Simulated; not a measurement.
A periodic model of amorphous Si16La2O35 on rock-salt TiN (001): The frame is taken from a snapshot of dynamics held at 300 K (mean kinetic temperature of the stretch 320 K), run with the CHGNet potential and a short-range wall. O and N atoms were pushed apart under 1.9 Å during the dynamics, to hinder bonds among them. The film was packed at a set density and make-up, and crystal atoms are held in the hot stages. The stretch lasted under a few ps.

```
CELL_PARAMETERS angstrom
      9.00904     0.00000     0.00000
      0.00000     9.00904     0.00000
      0.00000     0.00000    18.53526
ATOMIC_POSITIONS crystal
  N  0.16466 0.14881 0.99500
  N  0.15376 0.49092 0.02698
  N  0.15982 0.81439 0.02322
  N  0.48901 0.16121 0.02014
  N  0.48347 0.50657 0.02022
  N  0.49592 0.81499 0.00391
  N  0.81707 0.15494 0.02752
  N  0.81331 0.49984 0.01217
  N  0.82173 0.81904 0.02852
  N  0.98135 0.00538 0.13371
  N  0.98462 0.33348 0.13366
  N  0.97724 0.67081 0.12838
  N  0.32293 0.00556 0.12848
  N  0.32419 0.31494 0.13241
  N  0.31975 0.66960 0.13661
  N  0.64696 0.00078 0.13245
  N  0.65001 0.32865 0.13254
  N  0.65878 0.67576 0.13133
  N  0.15233 0.16090 0.24786
  N  0.15941 0.49776 0.24475
  N  0.15630 0.82757 0.25161
  N  0.49119 0.16431 0.24924
  N  0.48964 0.49170 0.24854
  N  0.49439 0.81733 0.24754
  N  0.83554 0.16964 0.25040
  N  0.82369 0.48828 0.24411
  N  0.83031 0.83954 0.25285
  N  0.00015 0.99289 0.37358
  N  0.99006 0.32512 0.35591
  N  0.99401 0.64805 0.35955
  N  0.33124 0.99307 0.35628
  N  0.32879 0.33762 0.34684
  N  0.33027 0.67125 0.35972
  N  0.65512 0.98351 0.35774
  N  0.66153 0.32352 0.36218
  N  0.66052 0.65097 0.36644
  Ti 0.99106 0.98563 0.01767
  Ti 0.97218 0.33640 0.02253
  Ti 0.98607 0.66132 0.01417
  Ti 0.29786 0.97709 0.02263
  Ti 0.33932 0.32190 0.01817
  Ti 0.31314 0.63276 0.02532
  Ti 0.67156 0.00935 0.02559
  Ti 0.65007 0.32213 0.02757
  Ti 0.66322 0.66062 0.02181
  Ti 0.14920 0.16787 0.13117
  Ti 0.14207 0.49484 0.13495
  Ti 0.15053 0.82398 0.13081
  Ti 0.49200 0.16654 0.13247
  Ti 0.49736 0.50375 0.13878
  Ti 0.49385 0.83398 0.12917
  Ti 0.81993 0.15928 0.14318
  Ti 0.82092 0.49877 0.13062
  Ti 0.82919 0.83373 0.13559
  Ti 0.98704 0.00822 0.25189
  Ti 0.00185 0.34067 0.24439
  Ti 0.97853 0.66246 0.25256
  Ti 0.31955 0.99906 0.24071
  Ti 0.32177 0.31393 0.24278
  Ti 0.31982 0.66824 0.24799
  Ti 0.65554 0.00019 0.25043
  Ti 0.66050 0.31793 0.24843
  Ti 0.66311 0.67355 0.25127
  Ti 0.16671 0.16321 0.36357
  Ti 0.16547 0.49065 0.35692
  Ti 0.16422 0.83460 0.35880
  Ti 0.49492 0.16759 0.35719
  Ti 0.49939 0.50874 0.35707
  Ti 0.49101 0.82062 0.36687
  Ti 0.83818 0.17106 0.35753
  Ti 0.82919 0.49245 0.37117
  Ti 0.81382 0.83010 0.36290
  Si 0.90502 0.98364 0.45724
  Si 0.23920 0.39044 0.65465
  Si 0.80766 0.90328 0.70739
  Si 0.48115 0.89794 0.53701
  Si 0.53860 0.71402 0.77260
  Si 0.69179 0.29460 0.49509
  Si 0.66061 0.12090 0.62105
  Si 0.45696 0.20551 0.74126
  Si 0.14844 0.23339 0.91294
  Si 0.02708 0.81935 0.58222
  Si 0.33516 0.19847 0.51584
  Si 0.31679 0.73723 0.65340
  Si 0.98752 0.83878 0.84888
  Si 0.52014 0.88093 0.91726
  Si 0.67658 0.42418 0.80395
  Si 0.25840 0.00102 0.82723
  La 0.06161 0.46711 0.80769
  La 0.86961 0.51474 0.63108
  O  0.98769 0.65454 0.55255
  O  0.00794 0.96925 0.53392
  O  0.14183 0.12920 0.83949
  O  0.72450 0.27716 0.58739
  O  0.64455 0.00298 0.91571
  O  0.79151 0.08251 0.67956
  O  0.17661 0.83717 0.63137
  O  0.21301 0.23941 0.45741
  O  0.32994 0.33376 0.72849
  O  0.96111 0.66209 0.86830
  O  0.52139 0.80616 0.46688
  O  0.27473 0.29810 0.58472
  O  0.58886 0.55084 0.74999
  O  0.64307 0.83350 0.72229
  O  0.81245 0.15706 0.47802
  O  0.89297 0.91110 0.78402
  O  0.50632 0.15344 0.66335
  O  0.35454 0.94262 0.89897
  O  0.15526 0.85524 0.81386
  O  0.28518 0.34993 0.90581
  O  0.38183 0.74233 0.73637
  O  0.06575 0.38464 0.67549
  O  0.58502 0.27417 0.78929
  O  0.38293 0.05585 0.77163
  O  0.35666 0.03222 0.52990
  O  0.26709 0.56227 0.63980
  O  0.63829 0.98503 0.56315
  O  0.78291 0.44705 0.48579
  O  0.97077 0.93608 0.91898
  O  0.90012 0.80255 0.64941
  O  0.51069 0.25438 0.48659
  O  0.99119 0.32327 0.90356
  O  0.45411 0.77303 0.59925
  O  0.54870 0.73877 0.85973
  O  0.83843 0.41517 0.76777
```

Computed with PBE, scalar-relativistic without spin-orbit coupling (plane waves to 420 eV, PAW). Sampling: a 2×2×1 Γ-centred mesh; Fermi-Dirac width 0.1 eV; no spin polarisation.

Question: What static pressure (without the ions' kinetic part) does the frame have on this sampling and cutoff?

Answer: 2.67 GPa

Question: Predict the force on each atom.

Answer: 
```tsv
atom	Fx	Fy	Fz
N1	-0.81	0.23	1.33
N2	-0.73	-0.25	-1.23
N3	-0.87	-0.13	-1.08
N4	0.39	0.14	0.22
N5	0.78	-2.06	0.09
N6	-0.86	0.47	0.84
N7	1.29	1.69	-0.47
N8	0.68	-0.77	0.50
N9	0.00	0.85	-1.09
N10	1.08	-1.01	0.12
N11	-0.25	-0.58	-0.55
N12	1.32	-1.29	0.48
N13	-0.75	-1.38	0.12
N14	-0.36	1.82	-0.95
N15	0.31	-0.88	-1.36
N16	1.17	-0.58	0.65
N17	0.89	0.41	0.49
N18	-0.35	-1.14	0.20
N19	0.60	0.18	-0.09
N20	0.12	0.34	1.20
N21	-0.43	0.54	-0.11
N22	-0.20	-0.64	-0.32
N23	0.64	0.70	0.44
N24	-0.42	1.65	-0.20
N25	-1.34	-0.23	0.17
N26	0.00	1.14	1.45
N27	-0.64	-0.54	-0.27
N28	0.30	1.29	-0.13
N29	0.96	1.04	0.99
N30	-0.03	0.74	1.00
N31	-0.51	0.35	0.81
N32	0.60	-0.27	1.51
N33	-0.86	-1.31	0.81
N34	-0.12	1.50	0.62
N35	-0.03	0.36	0.40
N36	0.60	1.15	-0.64
Ti37	-1.06	-0.28	-0.62
Ti38	-0.54	0.22	-0.69
Ti39	-0.34	0.05	0.97
Ti40	2.29	0.81	-0.66
Ti41	-0.30	0.58	-0.31
Ti42	0.37	1.95	1.10
Ti43	-1.11	-0.64	-2.06
Ti44	0.41	1.40	-1.18
Ti45	-0.03	-0.73	0.64
Ti46	0.28	-0.89	0.15
Ti47	1.13	0.83	0.14
Ti48	0.35	0.55	1.75
Ti49	-0.54	-0.54	0.80
Ti50	-1.11	0.00	-0.49
Ti51	-0.72	-0.41	0.81
Ti52	0.13	0.69	-1.47
Ti53	-0.19	0.11	0.25
Ti54	-0.98	0.20	0.69
Ti55	0.71	-1.53	-0.40
Ti56	-1.30	-0.89	0.20
Ti57	0.74	-0.01	-0.89
Ti58	0.82	-0.51	0.59
Ti59	0.30	1.10	-0.07
Ti60	0.26	-0.67	-0.70
Ti61	-0.05	-1.01	-0.77
Ti62	0.20	1.38	-0.25
Ti63	0.10	-1.31	-1.21
Ti64	0.39	0.58	-0.42
Ti65	-0.56	0.06	-1.25
Ti66	0.58	-0.85	-0.98
Ti67	-0.33	-0.64	-0.61
Ti68	-0.86	-1.53	-1.50
Ti69	0.14	1.03	-0.27
Ti70	-1.05	0.26	-0.21
Ti71	-0.29	-0.12	0.06
Ti72	-0.20	-1.65	-0.74
Si73	-1.24	0.11	3.01
Si74	0.11	-0.56	0.97
Si75	-0.54	1.87	1.46
Si76	1.75	0.37	0.29
Si77	2.20	1.66	-0.42
Si78	1.57	-0.49	0.51
Si79	0.90	-0.26	0.84
Si80	-1.01	0.67	0.47
Si81	-0.28	0.23	-0.60
Si82	-1.12	-0.79	0.52
Si83	-0.25	4.32	0.09
Si84	0.94	-1.88	0.11
Si85	0.01	-0.66	0.04
Si86	0.25	-0.97	-0.84
Si87	-0.37	1.27	2.21
Si88	0.66	-2.27	0.47
La89	0.85	-0.24	0.91
La90	-1.03	-1.03	-1.14
O91	1.24	0.56	-0.62
O92	0.25	-0.29	-0.39
O93	-0.27	1.40	0.48
O94	-1.21	0.46	-0.32
O95	0.72	0.07	0.43
O96	0.00	-2.25	0.12
O97	0.20	0.51	0.11
O98	-0.59	-0.76	0.40
O99	-0.83	0.53	-0.61
O100	0.37	0.78	0.00
O101	-0.79	0.39	0.38
O102	1.18	-1.21	-1.14
O103	0.60	-0.97	-0.32
O104	0.18	-0.66	0.55
O105	0.86	-1.20	-2.07
O106	-0.91	-0.17	-0.91
O107	0.76	-0.38	-1.92
O108	-1.41	1.19	0.02
O109	0.81	-0.48	-0.66
O110	0.21	-0.14	0.23
O111	-2.45	0.39	-0.85
O112	-0.61	0.21	0.29
O113	-0.22	-1.48	-0.06
O114	-0.17	-0.66	0.12
O115	0.41	-4.14	0.91
O116	0.89	2.05	0.08
O117	-0.72	0.37	0.43
O118	-0.43	0.85	-0.71
O119	0.16	0.98	0.84
O120	-0.67	0.39	0.48
O121	-0.49	0.08	0.04
O122	0.12	0.00	1.15
O123	-0.76	0.32	0.22
O124	-0.33	0.48	-0.30
O125	0.66	0.32	-1.63
```
(forces in eV/Å)
